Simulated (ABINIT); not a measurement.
# Input and output of a self-consistent single point for SiRu (Pm-3m, 2 atoms in the cell) (ABINIT)

Level of theory: LDA (PW92), PAW (JTH v2.0 LDA PAW) (plane waves; ABINIT 10.0.3).

Input as run:

```
# SiRu, JTH v2.0 LDA PAW
pp_dirpath "./"
pseudos "Si.LDA_PW-JTH.xml, Ru.LDA_PW-JTH.xml"
acell 3*1.0
rprim
         5.5106681465    0.0000000000    0.0000000000
         0.0000000000    5.5106681465    0.0000000000
         0.0000000000    0.0000000000    5.5106681465
natom 2
ntypat 2
znucl 14 44
typat 1 2
xred
         0.5000000000    0.5000000000    0.5000000000
         0.0000000000    0.0000000000    0.0000000000
ecut 544 eV
pawecutdg 1088 eV
pawxcdev 0
occopt 3
tsmear 0.00367493
nband 15
kptopt 1
ngkpt 8 8 8
nshiftk 1
shiftk 0 0 0
nstep 60
tolvrs 1.0e-12
prtwf 0
prtden 0
```

Output, abridged:

```
 Symmetries : space group Pm -3 m (#221); Bravais cP (primitive cubic)

 -outvars: echo values of preprocessed input variables --------
            acell      1.0000000000E+00  1.0000000000E+00  1.0000000000E+00 Bohr
             ecut      1.99916330E+01 Hartree
              ixc       -1012
         kptrlatt        8    0    0      0    8    0      0    0    8
          kptrlen      4.40853452E+01
            natom           2
            nband          15
            ngfft          24      24      24
          ngfftdg          32      32      32
             nkpt          35
            nstep          60
             nsym          48
           ntypat           2
           occopt           3
        pawecutdg      3.99832660E+01 Hartree
         pawxcdev           0
            rprim      5.5106681465E+00  0.0000000000E+00  0.0000000000E+00
                       0.0000000000E+00  5.5106681465E+00  0.0000000000E+00
                       0.0000000000E+00  0.0000000000E+00  5.5106681465E+00
          spgroup         221
           tolvrs      1.00000000E-12
           tsmear      3.67493000E-03 Hartree
            typat      1  2
           useylm           1
             xred      5.0000000000E-01  5.0000000000E-01  5.0000000000E-01
                       0.0000000000E+00  0.0000000000E+00  0.0000000000E+00
            znucl       14.00000   44.00000

== DATASET  1 ==================================================================

 Real(R)+Recip(G) space primitive vectors, cartesian coordinates (Bohr,Bohr^-1):
 R(1)=  5.5106681  0.0000000  0.0000000  G(1)=  0.1814662  0.0000000  0.0000000
 R(2)=  0.0000000  5.5106681  0.0000000  G(2)=  0.0000000  0.1814662  0.0000000
 R(3)=  0.0000000  0.0000000  5.5106681  G(3)=  0.0000000  0.0000000  0.1814662
 Unit cell volume ucvol=  1.6734501E+02 bohr^3
 Angles (23,13,12)=  9.00000000E+01  9.00000000E+01  9.00000000E+01 degrees

 Coarse grid specifications (used for wave-functions):

 getcut: wavevector=  0.0000  0.0000  0.0000  ngfft=  24  24  24
         ecut(hartree)=     19.992   => boxcut(ratio)=   2.16380

 Fine grid specifications (used for densities):

 getcut: wavevector=  0.0000  0.0000  0.0000  ngfft=  32  32  32
         ecut(hartree)=     39.983   => boxcut(ratio)=   2.04005

   7.07844839E+02                                ecore*ucvol(ha*bohr**3)

_setup2: Arith. and geom. avg. npw (full set) are     713.947     713.912

--- !BeginCycle
solver: {iscf: 17, nstep: 60, nline: 4, wfoptalg: 10, }
tolerances: {tolvrs: 1.00E-12, }
...

     iter   Etot(hartree)      deltaE(h)  residm     nres2
 ETOT  1  -97.344676842986    -9.734E+01 1.142E+01 1.023E+01
 ETOT  2  -100.04321798081    -2.699E+00 2.894E-01 7.801E+00
 ETOT  3  -100.01419104414     2.903E-02 3.985E-02 1.792E+00
 ETOT  4  -100.01077802123     3.413E-03 8.418E-03 1.133E+00
 ETOT  5  -100.00617340181     4.605E-03 7.940E-03 1.082E-02
 ETOT  6  -100.00692625541    -7.529E-04 4.343E-03 4.527E-03
   [... 32 lines left out ...]
 ETOT 39  -100.00725340146    -3.951E-12 2.670E-06 4.877E-12
 ETOT 40  -100.00725340146    -1.876E-12 1.318E-06 5.237E-12
 ETOT 41  -100.00725340147    -3.212E-12 1.932E-06 4.704E-12
 ETOT 42  -100.00725340147    -2.274E-13 9.531E-07 2.349E-12
 ETOT 43  -100.00725340147    -2.274E-13 1.396E-06 1.386E-13

 At SCF step   43       nres2   =  1.39E-13 < tolvrs=  1.00E-12 =>converged.

 Cartesian components of stress tensor (hartree/bohr^3)
  sigma(1 1)=  2.20622617E-04  sigma(3 2)=  0.00000000E+00
  sigma(2 2)=  2.20622617E-04  sigma(3 1)=  0.00000000E+00
  sigma(3 3)=  2.20622617E-04  sigma(2 1)=  0.00000000E+00

 ----iterations are completed or convergence reached----

 reduced coordinates (array xred) for    2 atoms
       0.500000000000      0.500000000000      0.500000000000
       0.000000000000      0.000000000000      0.000000000000
 cartesian forces (eV/Angstrom) at end:
    1     -0.00000000000000    -0.00000000000000    -0.00000000000000
    2     -0.00000000000000    -0.00000000000000    -0.00000000000000
 frms,max,avg= 0.0000000E+00 0.0000000E+00   0.000E+00  0.000E+00  0.000E+00 e/A
 length scales=  1.000000000000  1.000000000000  1.000000000000 bohr
              =  0.529177208590  0.529177208590  0.529177208590 angstroms
 Fermi (or HOMO) energy (hartree) =   0.51635   Average Vxc (hartree)=  -0.47622
 Eigenvalues (hartree) for nkpt=  35  k points:
 kpt#   1, nband= 15, wtk=  0.00195, kpt=  0.0000  0.0000  0.0000 (reduced coord)
  -2.16436   -1.06195   -1.06195   -1.06195    0.02421    0.31927    0.31927    0.47647
   0.47647    0.47647    0.60518    0.60518    0.60518    0.86182    0.86182
      occupation numbers for kpt#   1
   2.00000    2.00000    2.00000    2.00000    2.00000    2.00000    2.00000    1.99996
   1.99996    1.99996    0.00000    0.00000    0.00000    0.00000    0.00000
 prteigrs : prtvol=0 or 1, do not print more k-points.

--- !EnergyTerms
comment             : Components of total free energy in Hartree
kinetic             :  1.34048508585013E+01
hartree             :  2.02349791853916E+01
xc                  : -6.40901089054636E+00
Ewald energy        : -7.93363613392008E+01
psp_core            :  4.22985319189784E+00
local_psp           : -6.02016065612556E+01
spherical_terms     :  8.07038893494957E+00
internal            : -1.00006906620263E+02
'-kT*entropy'       : -3.46849682816848E-04
total_energy        : -1.00007253469945E+02
total_energy_eV     : -2.72133576295500E+03
...

-Cartesian components of stress tensor (GPa)         [Pressure= -6.4909E+00 GPa]
- sigma(1 1)=  6.49094040E+00  sigma(3 2)=  0.00000000E+00
- sigma(2 2)=  6.49094040E+00  sigma(3 1)=  0.00000000E+00
- sigma(3 3)=  6.49094040E+00  sigma(2 1)=  0.00000000E+00

 Calculation completed.
```

The run converged in 43 iterations.

The starting cell comes from a database of computed structures (which also holds hypothetical and non-ambient phases and stackings), without a prior relaxation at this level. Spin polarisation is off. With a pressure of about -6 GPa the cell is away from its equilibrium volume at this level.

Cost on one core of a shared machine: roughly 80 s.
